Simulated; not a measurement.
Consider BeS in the zinc blende structure (space group F-43m, No. 216; a = 4.876 Å). Axes: x, y, z lie along the cube axes.

All numbers come from PBE (PAW; 420 eV plane waves; spin-orbit coupling left out).

Base values:

| Item | Result |
|---|---|
| Smallest direct gap | 5.61 eV |
| Electron mass | 0.84 mₑ along k, 0.29 mₑ across (at X) |

Perturbation: biaxial strain +3.00 %, plane normal [001], relaxed out of plane (Cartesian); in-plane vectors clamped, the third vector and the atoms free.

**Question.** Predict the new smallest direct gap and electron mass.

**Answer.** The smallest direct gap decreases by 0.33 eV, from 5.61 eV to 5.28 eV; the electron mass changes from 0.84 mₑ along k, 0.29 mₑ across (at X) to 0.78 mₑ along k, 0.31 mₑ across (at X).

Effective masses come from finite differences of ±0.01 Å⁻¹. Along k means along the line from Γ to the band edge. No phonon test of stability was made.
